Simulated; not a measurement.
Effect of tensor shear ε_xy = +0.86 % on YN

Start from YN in the rock salt structure (space group Fm-3m, No. 225; a = 4.8957 Å). Axes: x, y, z lie along the cube axes.

The change: a pure shear with ε_xy = ε_yx = 0.0086; the atoms relax in the strained cell.

All numbers come from r2SCAN, no spin-orbit coupling. k-mesh 12×12×12 (Γ-centred); smearing 0.05 eV (Fermi–Dirac).

- Volume per atom: 14.67 Å³ (base 14.67 Å³)
- Space group: Immm (No. 71) (base Fm-3m (No. 225))
- Shortest interatomic distance: 2.448 Å (base 2.448 Å)
- Energy relative to the base (free energy F): +1.8 meV/atom
- Pressure (mean of the normal stresses, compression positive): 0.00 GPa (base 0.00 GPa)
- Band gap: 0.54 eV (base 0.58 eV)
- Gap character: indirect, Γ → X
- Smallest direct gap: 0.93 eV (base 0.98 eV)
- Valence-band top at Γ (three highest levels, from the VBM): 0.00, -0.04, -0.08 eV (base 0.00, 0.00, 0.00 eV)
- Valley order (the lowest conduction-band minima on the path, energy above the VBM, named in the base's zone): X along [001] 0.54 eV; X along [100] 0.54 eV (base X along ⟨100⟩ 0.58 eV)
- Stress (xx, yy, zz, yz, xz, xy; compression positive): (0.02, 0.02, -0.03, 0.00, 0.00, -2.26) GPa

Final structure:

```
CELL_PARAMETERS angstrom
      0.02105     2.44784     2.44784
      2.44784     0.02105     2.44784
      2.46889     2.46889     0.00000
ATOMIC_POSITIONS crystal
  Y  0.00000 0.00000 0.00000
  N  0.50000 0.50000 0.50000
```

No phonon test of stability was made. k-point labels follow each cell's own Brillouin zone.
